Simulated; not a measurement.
A set of cells, compared by their work function (top / bottom face where they differ).

Cell A: a slab of Au (fcc, Fm-3m) cut along (111), 12 atoms, hexagonal cell of 5.88 Å (29.9 Å²), symmetry P-3m1 within 0.02 Å, 4.8 Å thick under 16 Å of vacuum, in-plane vectors held at the crystal's; planes from bottom to top: Au4 × 3; all atoms within 0.5 Å of the crystal's sites, so no reconstruction; spin state with PBE: run without spin, k-point mesh 9×9×1.
```xyz
12
Lattice="5.8805 0.0000 0.0000 2.9403 5.0927 0.0000 0.0000 0.0000 20.8014" Properties=species:S:1:pos:R:3 pbc="T T T"
Au     1.4701     0.8488     7.9765
Au     4.4104     0.8488     7.9765
Au     2.9403     3.3951     7.9765
Au     5.8805     3.3951     7.9765
Au     5.8805     1.6976    10.4007
Au     2.9403     1.6976    10.4007
Au     7.3507     4.2439    10.4007
Au     4.4104     4.2439    10.4007
Au     0.0000     0.0000    12.8249
Au     2.9403     0.0000    12.8249
Au     1.4701     2.5463    12.8249
Au     4.4104     2.5463    12.8249
```

Cell B: a slab of Au (fcc, Fm-3m) cut along (111), 13 atoms, hexagonal cell of 5.88 Å (29.9 Å²), symmetry P3m1 within 0.02 Å, 7.2 Å thick under 16 Å of vacuum, in-plane vectors held at the crystal's; planes from bottom to top: Au4 × 3 | I; added, foreign or displaced atoms, above the top plane: I bound to 3 Au at 2.89 Å; spin state with PBE: run without spin, k-point mesh 9×9×1.
```xyz
13
Lattice="5.8805 0.0000 0.0000 2.9403 5.0927 0.0000 0.0000 0.0000 22.9539" Properties=species:S:1:pos:R:3 pbc="T T T"
Au     1.4701     0.8488     7.9463
Au     4.4104     0.8445     7.9786
Au     2.9366     3.3973     7.9786
Au     5.8842     3.3973     7.9786
Au     5.8969     1.6881    10.3702
Au     2.9239     1.6881    10.3702
Au     7.3507     4.2439    10.4709
Au     4.4104     4.2628    10.3702
Au    -0.0355    -0.0205    12.8282
Au     2.9758    -0.0205    12.8282
Au     1.4701     2.5874    12.8282
Au     4.4104     2.5463    12.6801
I      1.4701     0.8488    15.1343
```

Cell C: a slab of Pt (fcc, Fm-3m) cut along (111), 12 atoms, hexagonal cell of 5.62 Å (27.3 Å²), symmetry P-3m1 within 0.02 Å, 4.6 Å thick under 16 Å of vacuum, in-plane vectors held at the crystal's; planes from bottom to top: Pt4 × 3; all atoms within 0.5 Å of the crystal's sites, so no reconstruction; spin state with PBE: run without spin, k-point mesh 10×10×1.
```
CELL_PARAMETERS angstrom
      5.61701     0.00000     0.00000
      2.80850     4.86447     0.00000
      0.00000     0.00000    20.58627
ATOMIC_POSITIONS crystal
  Pt 0.16667 0.16667 0.38810
  Pt 0.66667 0.16667 0.38810
  Pt 0.16667 0.66667 0.38810
  Pt 0.66667 0.66667 0.38810
  Pt 0.83333 0.33333 0.50000
  Pt 0.33333 0.33333 0.50000
  Pt 0.83333 0.83333 0.50000
  Pt 0.33333 0.83333 0.50000
  Pt 0.00000 0.00000 0.61190
  Pt 0.50000 0.00000 0.61190
  Pt 0.00000 0.50000 0.61190
  Pt 0.50000 0.50000 0.61190
```

Computed with an electronic-structure code (plane waves, PAW), its PAW set soft_1, cutoff 420 eV, 500 eV for r2SCAN. The structures are at rest with PBE, within the held lattices; other levels are single points on them. Neutral cells; Fermi-Dirac smearing of at most 0.10 eV in the solids, energies taken to zero width. The lattices are those relaxed with PBE, so at other levels the solids can be strained, which adds to the spread. The structures are the rest points that the relaxations reached, not proven lowest. The runs are scalar-relativistic, without spin-orbit coupling. Values are for these cell sizes. A dispersion term ran beside these levels; it doesn't touch the electrons. Vacuum level less Fermi level; the slabs are metallic.

Problem. Give the work function (top / bottom face where they differ) (eV) at the level r2SCAN, cell by cell.

Solution. 
```csv
cell,r2SCAN
A,5.26
B,4.96 / 5.21
C,5.84
```

With r2SCAN the top face's value is lowest for B and highest for C.

Problem. And at the other levels?

Solution. 
```csv
system,PBE
A,5.22
B,4.83 / 5.19
C,5.76
```

With PBE the top face's value is lowest for B and highest for C.

The program is an electronic-structure code.
